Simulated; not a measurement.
Abridged output:

```
Relaxation: its limit of steps is 50 (relax.max_steps)
Pseudopotential: Au, paw, valence charge 19
Crystal: 1 atoms, lattice volume = 18.055 Å³
Basis set: ecut = 420 eV, 339 PW (Γ), exchange–correlation on 40×40×40 points (8 copies of the dense FFT grid, shifted against one another)
Bands: 14, of which v1, the nominal top of the filled ones, is band 10 counted from 1 (9 counted from 0)
Symmetry: 12 space group operations
k-points: 1834 of 19683
Functional: x = pbe(κ = 0.804, μ = 0.2195149727645171), c = pbe(β = 0.06672455060314922)
SCF iter   1: F=—  HF=-13151.464199 eV  |F-HF|=—  |Δ(HF+E_count)|=         —  Δρ=6.48e-2  dr2=8.68e-1  ethr=3.10e-3  ⟨swp⟩=4.1  Hψ=124232  notcnv=0
SCF iter   2: F=—  HF=-13151.257639 eV  |F-HF|=—  |Δ(HF+E_count)|=   2.07e-1  Δρ=2.90e-2  dr2=1.70e-1  ethr=3.10e-3  ⟨swp⟩=2.0  Hψ=48130  notcnv=0  defer=150
SCF 1 converged in 6 iterations: F = -13151.215287 eV  dr2 = 1.65e-8
relax step   1: F+E_penalty+E_count = -13151.21528706 eV  Δ(F+E_penalty+E_count) = +0.000e0 eV  max|allowed force component| = 0.000e0 eV/Å  Δτ_max = 0.0000 Å  P = -0.636 GPa  Ω = 18.055 Å³  fix = [a, b, gamma]  reactions: a -0.692, b -0.692 GPa  (6 SCF iters, dr2 threshold 1.00e-7 eV, accepted)
[... steps on the carried basis left out ...]
relax step   3: F+E_penalty+E_count = -13151.21539926 eV  Δ(F+E_penalty+E_count) = -2.080e-6 eV  max|allowed force component| = 0.000e0 eV/Å  Δτ_max = 0.0000 Å  P = -0.200 GPa  Ω = 17.998 Å³  energy of the carried Pulay correction = +1.880e-5 eV  fix = [a, b, gamma]  reactions: a -0.299, b -0.299 GPa  (3 SCF iters, dr2 threshold 5.70e-8 eV, accepted)
Crystal: 1 atoms, lattice volume = 17.998 Å³
SCF iter   1: F=—  HF=-13151.215381 eV  |F-HF|=—  |Δ(HF+E_count)|=         —  Δρ=1.78e-5  dr2=1.82e-8  ethr=3.81e-10  ⟨swp⟩=4.0  Hψ=217561  notcnv=0
SCF iter   2: F=—  HF=-13151.215380 eV  |F-HF|=—  |Δ(HF+E_count)|=   5.93e-7  Δρ=9.17e-6  dr2=3.36e-9  ethr=9.60e-11  ⟨swp⟩=2.4  Hψ=36843  notcnv=0
SCF 4 converged in 5 iterations: F = -13151.215380 eV  dr2 = 4.61e-14
SCF converged after 5 iterations
Free energy (F): -13151.215380 eV
Internal energy: -13151.205134 eV  (E = F + TS)
E sigma→0 (E₀):  -13151.210257 eV
Entropy (-TS):   -0.010246 eV (-10.246 meV/atom)
Fermi energy:    19.121451 eV
--- Forces (eV/Å), atoms counted from 1 ---
  atom   1  Au     0.00000000     0.00000000     0.00000000
--- Stress (GPa, compression-positive) ---
       -0.298267       0.000000       0.000000
       -0.000000      -0.298267       0.000000
        0.000000       0.000000      -0.002563
  P = ⅓ Tr σ = -0.1997 GPa (-1.997 kbar)
--- Relaxed structure (3 steps of the walk, 3 accepted, 1 SCFs on fresh bases) ---
  cell:  # Å, volume = 17.9980 Å³
    - [2.9492232229216993, -2.8867599075333994e-11, -4.1015081002238346e-11]
    - [1.4746116114858496, 2.554102232466774, -3.8267424922144824e-11]
    - [1.474611611485745, -0.8513674108248886, 2.38934230655471]
  atoms:
    - { symbol: Au, position: [0.0, 0.0, 0.0] }
```

Task: What was computed, and what are the main results?

Result: Au, 1 atom in the cell, with Kohn–Sham DFT with the PBE functional, run with PAW and 420 eV plane waves, no spin-orbit coupling, earlier PAW set. The last SCF converged to F = -13151.215380 eV, or -13151.2154 eV per atom, at a pressure of -0.20 GPa. The total energy compares only with runs of the same code, potentials and settings.

The cells carry an imposed strain or load. No phonon test of stability was made. The cell was made from Au in the fcc (Cu type) structure (space group Fm-3m, No. 225) by this change: biaxial strain +0.31 %, plane normal [111], relaxed out of plane.

Keys are those of the program.
